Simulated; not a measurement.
## A computed series for Cu3SbSe4: response to strain

The parent structure is Cu$_{3}$SbSe$_{4}$ (space group I-42m, No. 121; a = 5.627 Å, c = 11.184 Å).

Strains are applied to the cell and any free atomic positions relax.

Calculations: PBEsol (PAW; 420 eV plane waves; no spin-orbit coupling).

Notes on the quantities. energy relative to the base: free energy F.

```tsv
isotropic strain (%)	energy relative to the base (meV/atom)
0	0.0
0.75	2.4
1.5	9.2
2.25	?
3	34.7
```

**Question.** Fit ΔE = Aε² + Bε³ (ε in %) to the rows shown and predict the withheld row.

**Answer.** Least squares on the printed values gives A = 4.33 and B = -0.16 meV/atom (largest residual 0.0 meV/atom); this predicts 20.1 meV/atom, and the run gives 20.1 meV/atom, in agreement.

No phonon test of stability was made. The final runs are not spin-polarised.
